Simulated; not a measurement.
## Step by step: formation energy of CaC6 (P6/mmm) from the elements

This concerns the formation energy of CaC6 (P6/mmm) from the elements. Reaction: Ca (fcc) + 6 C (graphite) → CaC6 (P6/mmm). A negative value means that the right-hand side lies lower. The value is per atom of the solid.

CaC6 (P6/mmm), 7 atoms in the cell; this is a structure built by hand that this text hasn't matched to a measured one. Conventional cell: a = 4.3291 Å, b = 4.3291 Å, c = 4.4970 Å, α = 90.00°, β = 90.00°, γ = 120.00°.

Method: PAW, neutral cells at 0 K with nuclei at rest, on structures from PBE+D3(BJ). The program runs with its default PAW set. Other levels take these structures. The lattices are those relaxed with PBE+D3(BJ), so at other levels the solids can be strained. A dispersion term (D3(BJ), or D4 for r2SCAN) was computed beside these levels and is taken off wherever the name lacks it.

Total energies of the cells in eV, at zero smearing width. They compare only within one column; the weights balance every element.

| cell | atoms | weight | PBE |
|---|---|---|---|
| CaC6 (P6/mmm) | 7 | +1 | -3322.69108 |
| Ca (fcc) | 1 | −1 | -1816.85566 |
| C (graphite) | 4 | −3/2 | -1003.71719 |

PBE: (-3322.69108) − (-1816.85566) − 3/2 × (-1003.71719) = -0.260 eV; dividing by 7 atoms gives -0.04 eV/atom.

What follows from the PBE value: A formula unit of CaC6 has 7 atoms, so it forms with -0.0371 × 7 = -0.260 eV, or -25.1 kJ/mol at 96.485 kJ/mol per eV.
